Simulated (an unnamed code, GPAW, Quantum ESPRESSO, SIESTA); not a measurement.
# ZrGe (Pnma, 8 atoms in the cell) computed with different codes at matched settings

Self-consistent single point.

```xyz
8
Lattice="7.0961 0.0000 0.0000 0.0000 3.9151 0.0000 0.0000 0.0000 5.4127" Properties=species:S:1:pos:R:3 pbc="T T T"
Zr     1.2495     0.9788     3.4148
Zr     5.8466     2.9363     1.9979
Zr     2.2986     2.9363     0.7085
Zr     4.7976     0.9788     4.7043
Ge     0.3429     0.9788     0.8238
Ge     6.7532     2.9363     4.5890
Ge     3.2052     2.9363     3.5301
Ge     3.8910     0.9788     1.8826
```

Shared settings, as the unnamed code writes them: kpoints.mp_grid.grid = 2 3 3; scf.occupations.method = gaussian; scf.occupations.width = 0.272 eV. Potentials and cutoffs stand in the table. This mesh is too coarse for converged forces: in the unnamed code, the x component on the first Zr atom is 0.080 eV/Å here and 0.146 eV/Å on a 3 4 3 mesh. The table compares codes at equal settings and doesn't give converged forces.

| code | model | pressure (GPa) | largest force (eV/Å) | cutoff |
|---|---|---|---|---|
| SIESTA | GGA PBEsol, numerical atomic orbitals DZP, PseudoDojo PBEsol standard norm-conserving potentials (rewritten from UPF to PSML) | -2.50 | 0.232 | grid 300 Ry |
| GPAW | PBEsol, GPAW PAW datasets PBEsol (made by gpaw-setup) | -3.29 | 0.110 | 600 eV |
| Quantum ESPRESSO | PBEsol, PseudoDojo standard norm-conserving (PBESOL) pseudopotentials | -2.96 | 0.112 | 80 Ry |
| unnamed code | PBEsol, PAW files made with PBE | -3.05 | 0.114 | default |

Size of the force on each atom (eV/Å): Sizes of forces hide their directions.

| code | Zr1 | Zr2 | Zr3 | Zr4 | Ge5 | Ge6 | Ge7 | Ge8 |
|---|---|---|---|---|---|---|---|---|
| SIESTA | 0.092 | 0.092 | 0.092 | 0.092 | 0.232 | 0.232 | 0.232 | 0.232 |
| GPAW | 0.110 | 0.110 | 0.110 | 0.110 | 0.032 | 0.032 | 0.032 | 0.032 |
| Quantum ESPRESSO | 0.112 | 0.112 | 0.112 | 0.112 | 0.044 | 0.044 | 0.044 | 0.044 |
| unnamed code | 0.114 | 0.114 | 0.114 | 0.114 | 0.054 | 0.054 | 0.054 | 0.054 |

The spread over the programs that give each value: pressure within 0.79 GPa; largest force within 0.122 eV/Å.

SIESTA uses small atom-centred bases, whose incompleteness enters pressures, forces and empty levels differently from a plane-wave cutoff. Its real-space grid (300 Ry here) can also shift forces, above all on atoms with hard semicore states such as Ge 3d, so its deviation can't be put down to the basis alone. The unnamed code's pressure is given at a fixed set of plane waves, as the other plane-wave codes print theirs. In the force vectors, SIESTA (by 0.274) lies more than 0.08 eV/Å from the median of the plane-wave programs.

On the base mesh (3 4 3) the same programs gave: the unnamed code pressure -3.08 GPa; Quantum ESPRESSO pressure -2.98 GPa; GPAW pressure -3.32 GPa; SIESTA pressure -2.56 GPa.

The starting cell comes from a database of computed structures (which also holds hypothetical and non-ambient phases and stackings), without a prior relaxation at this level.

Left out of this page: CP2K (on another mesh); Elk (not drawn, or without a comparable value).

Keys are those of the unnamed code.
